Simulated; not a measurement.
A (5,5) arsenic nanotube, off equilibrium:

```yaml
crystal:
  lattice:
    - [22.50000, 0.00000, 0.00000]
    - [0.00000, 22.50000, 0.00000]
    - [0.00000, 0.00000, 3.61000]
  atoms:
    - { symbol: As, position: [0.68588, 0.53951, 0.50000] }
    - { symbol: As, position: [0.73045, 0.60260, 0.00000] }
    - { symbol: As, position: [0.62716, 0.64122, 0.00000] }
    - { symbol: As, position: [0.62613, 0.71846, 0.50000] }
    - { symbol: As, position: [0.51986, 0.68899, 0.50000] }
    - { symbol: As, position: [0.47363, 0.75087, 0.00000] }
    - { symbol: As, position: [0.40498, 0.66457, 0.00000] }
    - { symbol: As, position: [0.33121, 0.68746, 0.50000] }
    - { symbol: As, position: [0.32640, 0.57729, 0.50000] }
    - { symbol: As, position: [0.25326, 0.55245, 0.00000] }
    - { symbol: As, position: [0.31412, 0.46049, 0.00000] }
    - { symbol: As, position: [0.26955, 0.39740, 0.50000] }
    - { symbol: As, position: [0.37284, 0.35878, 0.50000] }
    - { symbol: As, position: [0.37387, 0.28154, 0.00000] }
    - { symbol: As, position: [0.48014, 0.31101, 0.00000] }
    - { symbol: As, position: [0.52637, 0.24913, 0.50000] }
    - { symbol: As, position: [0.59502, 0.33543, 0.50000] }
    - { symbol: As, position: [0.66879, 0.31254, 0.00000] }
    - { symbol: As, position: [0.67360, 0.42271, 0.00000] }
    - { symbol: As, position: [0.74674, 0.44755, 0.50000] }
```

Method: PBE (plane waves to 420 eV, PAW). Mesh 1×1×10. No spin polarisation. One-dimensional cell, images about 11 Å apart. A hypothetical model, rolled from the flat sheet. Values not marked SOC lack spin–orbit coupling. Fermi–Dirac width 0.02 eV.

Problem. What forces act on the atoms (eV/Å, in the order given)?

Solution. 
| atom | Fx | Fy | Fz |
|---|---|---|---|
| As1 | -0.068 | 0.168 | 0.000 |
| As2 | 0.239 | -0.041 | 0.000 |
| As3 | -0.154 | 0.096 | 0.000 |
| As4 | 0.218 | 0.108 | 0.000 |
| As5 | -0.181 | -0.012 | 0.000 |
| As6 | 0.113 | 0.215 | 0.000 |
| As7 | -0.139 | -0.116 | 0.000 |
| As8 | -0.035 | 0.240 | 0.000 |
| As9 | -0.044 | -0.176 | 0.000 |
| As10 | -0.170 | 0.174 | 0.000 |
| As11 | 0.068 | -0.168 | 0.000 |
| As12 | -0.239 | 0.041 | 0.000 |
| As13 | 0.154 | -0.096 | 0.000 |
| As14 | -0.218 | -0.108 | 0.000 |
| As15 | 0.181 | 0.012 | 0.000 |
| As16 | -0.113 | -0.215 | 0.000 |
| As17 | 0.139 | 0.116 | 0.000 |
| As18 | 0.035 | -0.240 | 0.000 |
| As19 | 0.044 | 0.176 | 0.000 |
| As20 | 0.170 | -0.174 | 0.000 |
